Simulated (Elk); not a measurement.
**Convergence tests of the k-point mesh at three smearing widths on Os (hcp with one atom displaced, P-3m1, 2 atoms in the cell)**

```
CELL_PARAMETERS angstrom
      1.35817    -2.35243     0.00000
      1.35817     2.35243     0.00000
      0.00000     0.00000     4.29840
ATOMIC_POSITIONS crystal
  Os 0.33333 0.66667 0.26163
  Os 0.66667 0.33333 0.75000
```

Base method: Elk with PBE, all-electron FP-LAPW, Elk's shipped species files, APW+lo basis with extra local orbitals.

Base settings: xctype = 20; rgkmax = 7.5; swidth = 0.00367493 Ha; ngridk = 6 6 4; gmaxvr = 16 1/bohr; nxlo = 2; lorbcnd = true; rmtscf = 0.83; lmaxi = 3; maxscl = 100.

**The k-point mesh**

The second cell is the first with its lattice scaled by 0.98.

Only quantities that move along the ladder and can be compared are tabulated.

| ngridk | free energy less the last step's (meV/atom) | energy of the compressed cell less the first (meV/atom) |
|---|---|---|
| 2 2 2 | 1185.10 | 264.17 |
| 4 4 2 | -109.77 | 146.07 |
| 5 5 3 | 81.32 | 162.24 |
| 6 6 4 | 63.90 | 164.02 |
| 7 7 4 | 57.06 | 161.91 |
| 8 8 5 | 0.00 | 157.47 |

Coarsest ngridk that holds the free energy within 5 meV/atom: not settled: the last two steps still differ by 57 meV/atom, over half the tolerance, so the ladder does not show it.

Coarsest ngridk that holds the energy of the compressed cell less the first within 2 meV/atom: not settled: the last two steps still differ by 4.4 meV/atom, over half the tolerance, so the ladder does not show it.

**The k-point mesh at a smearing width of 0.02 eV**

In this ladder: swidth = 0.000734986 Ha.

Only quantities that move along the ladder and can be compared are tabulated.

| ngridk | free energy less the last step's (meV/atom) |
|---|---|
| 5 5 3 | 63.80 |
| 6 6 3 | 73.99 |
| 7 7 4 | 39.02 |
| 10 10 6 | 11.46 |
| 13 13 7 | 0.00 |

Coarsest ngridk that holds the free energy within 5 meV/atom: not settled: the last two steps still differ by 11 meV/atom, over half the tolerance, so the ladder does not show it.

**The k-point mesh at a smearing width of 0.3 eV**

In this ladder: swidth = 0.0110248 Ha.

Only quantities that move along the ladder and can be compared are tabulated.

| ngridk | free energy less the last step's (meV/atom) |
|---|---|
| 5 5 3 | 28.41 |
| 7 7 4 | 11.73 |
| 10 10 6 | 2.89 |
| 13 13 7 | 0.00 |

Coarsest ngridk that holds the free energy within 5 meV/atom: not settled: the last two steps still differ by 2.9 meV/atom, over half the tolerance, so the ladder does not show it.

On the base run: the starting cell has typed, rounded lattice constants, without a prior relaxation at this level. Its lattice was rescaled by up to half a per cent. One atom was moved a little off its site on purpose. Spin polarisation is off. Values depend on the basis (sphere radii, cutoffs, local orbitals), which need not be converged. Without a gap this mesh is coarse (it stands for a supercell whose shortest vector is 16 Å).
